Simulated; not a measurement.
## How the smallest direct gap on the k points sampled of SrTaNO2 (Ama2, No. 40; start mp-2583419) moves with the method

No measured value is used here.

```
level (code)         value (eV)
-------------------  ----------
LDA               1.28
PBEsol+SOC        1.24
HSE06             2.31
```

Computed values are for a static lattice. Spin–orbit coupling is included only where a level's name says +SOC; with heavier elements it mostly lowers gaps and can invert bands.  Values are at the PBEsol cell. Cutoffs and k meshes differ between the levels. The program's density-functional and Hartree–Fock values are scalar-relativistic unless marked +SOC, with PAW data made under PBE.

A start named mp-… is a Materials Project structure, which can be a computed phase never made.

The program is a quantum-chemistry and plane-wave code.
